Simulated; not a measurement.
Response to strain in ZnCu2SnSe4

The parent structure is ZnCu₂SnSe₄ (space group I-4, No. 82; a = 5.658 Å, c = 11.318 Å). Axes: x, y, z lie along a, b, c of the conventional cell.

Strains are applied to the cell and any free atomic positions relax; under biaxial strain the out-of-plane vector relaxes too.

Method: PBEsol (PAW, without spin-orbit coupling).

Notes on the quantities. energy relative to the base: free energy F; pressure: mean of the normal stresses, compression positive.

```tsv
change	energy relative to the base	volume per atom	pressure
base	0 meV/atom	22.65 Å³	0.0 GPa
biaxial strain −1.08 %, plane normal [001], relaxed out of plane	+1.2 meV/atom	22.46 Å³	0.5 GPa
biaxial strain +0.45 %, plane normal [001], relaxed out of plane	+0.2 meV/atom	22.72 Å³	-0.2 GPa
isotropic strain +1.37 %	+7.5 meV/atom	23.59 Å³	-2.4 GPa
tensor shear ε_xy = +2.94 %	+8.8 meV/atom	22.63 Å³	0.0 GPa
```

A case with no gap was solved on a k-mesh chosen for an insulator, which is coarse for it. No phonon test of stability was made. All final runs are without spin polarisation.
